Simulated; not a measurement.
## Element substitutions in TaSi2

Start from TaSi₂ (space group P6_222, No. 180).

```yaml
crystal:
  lattice:
    - [4.77601, 0.00000, 0.00000]
    - [-2.38801, 4.13615, 0.00000]
    - [0.00000, 0.00000, 6.56281]
  atoms:
    - { symbol: Ta, position: [0.50000, 0.00000, 0.00000] }
    - { symbol: Ta, position: [0.50000, 0.50000, 0.33333] }
    - { symbol: Ta, position: [0.00000, 0.50000, 0.66667] }
    - { symbol: Si, position: [0.15842, 0.31685, 0.00000] }
    - { symbol: Si, position: [0.84158, 0.15842, 0.33333] }
    - { symbol: Si, position: [0.68315, 0.84158, 0.66667] }
    - { symbol: Si, position: [0.84158, 0.68315, 0.00000] }
    - { symbol: Si, position: [0.15842, 0.84158, 0.33333] }
    - { symbol: Si, position: [0.31685, 0.15842, 0.66667] }
```

Each row replaces one element on all its sites; cell and atoms are relaxed.

Level of theory: plane-wave PAW DFT at the r2SCAN level (unnamed code 500 eV), no spin-orbit coupling.

```tsv
case	shortest interatomic distance	c/a ratio
base	2.550 Å	1.374
Ta → Lu	2.477 Å	…
Ta → Be	…	…
Si → Ni	2.497 Å	…
```

### Question
Some entries are withheld; estimate them.

### Answer

- Ta → Lu, c/a ratio: 1.362
- Ta → Be, shortest interatomic distance: 2.500 Å
- Ta → Be, c/a ratio: 1.540
- Si → Ni, c/a ratio: 1.485

Whether these cells are dynamically stable was not tested. As relaxed here, LuSi2, BeSi2 and TaNi2 are hypothetical phases, not in the database extracts checked. Starting moments died away, wholly or in part, for Si → Ni; another magnetic solution may exist. All final runs are without spin polarisation. An odd electron count without spin: LuSi2, TaSi2 and TaNi2.
